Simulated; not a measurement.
**HgSe: strain along the normal**

HgSe (zinc blende, F-43m, 30.664 Å³/atom at rest) under an equal strain ε in the (001) plane with the normal axis free, as in a coherent film. PBE in a plane-wave DFT program (PAW, default set), 420 eV, 13×13×13 Γ-centred mesh, Fermi-Dirac smearing 0.05 eV; ions are relaxed within the symmetry of each cell.

Here s stands for strain and y for normal strain.

| strain (%) | normal strain (%) |
|---|---|
| -1.50 | 2.14 |
| -1.00 | 1.43 |
| -0.50 | 0.72 |
| 0.00 | 0.00 |
| 0.50 | -0.72 |
| 1.00 | -1.45 |
| 1.50 | -2.18 |
| 3.00 | ? |

The 7 complete rows are fitted with a straight line, y against s. Means: s 0, y -0.009. About the means, the sum of products is -10.080 and the sum of squares of s is 7.0000; the slope is their ratio. Least squares gives y = -0.009 - 1.4400·s. Residuals (row less fit): -0.011, -0.001, 0.009, 0.009, 0.009, -0.001, -0.011; standard error 0.010 (degrees of freedom: 5). The slope, -1.44 ± 0.00, is the elastic response of the normal axis, −2C12/C11 for this plane.

Q: What does the fit predict for y at s = 3.00, and how far is the calculated value from it?

A: y = -0.009 - 1.4400 × 3.0 = -4.329%. The calculation gives -4.39%, 0.061% below the prediction (0.9 % of the range of y in the table). The row lies outside the fitted rows, so this is an extrapolation. From the scatter of the fitted rows alone, a prediction at this place has a standard error of 0.015%, so the miss is 4.1 times that.

One order more, fitted to all 13 runs of the series, follows each within 0.01, so the miss is the next term of a smooth law. This level leaves no gap over 0.05 eV at strain -1.50, -1.00, -0.50, 0.00, 0.50, 1.00, 1.50, 3.00, where the mesh may be coarse. Rows are the converged runs of the series near zero and its far end; series whose fitted rows scatter by over a few per cent of the range, as at a crossing or softening among them, aren't shown in this form. Most that stay on the fit to the last digits aren't either.
